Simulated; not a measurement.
## B interstitial (fcc Pd host)

Level of theory: PBE, PAW (plane waves to 420 eV). Cell and caveats: 32-site cell; 6×6×6 shifted k-points; start: void with 4Pd nearest; energies good to tenths of an eV; the relaxation kept the symmetry of the starting site; relaxed from one start, so a lower configuration may exist.

Neighbours after relaxation, in Å: of the B atom: Pd 1.92, Pd 1.92, Pd 1.92, Pd 1.92.

Formation energies E_f are those of the neutral cell. Chemical conditions: host crystal and elements as references (Δμ(B) = 0.00 eV; B taken from its element, since no compound that bounds it was computed at this level; only phases computed here count, gases as isolated molecules at 0 K). Reference phases: B: alpha boron.

The name describes the start; the neighbours show where the atoms ended.

```tsv
charge	moment (μB)	point group	largest move off a lattice site (Å)	E_f, host crystal and elements as references (eV)
0	not spin-polarised	Td	0.21	0.28
```

Point groups are those of the whole cell at tolerances of 0.03 and 0.1 Å ("near" where only the looser one holds); none is given for unsettled states.
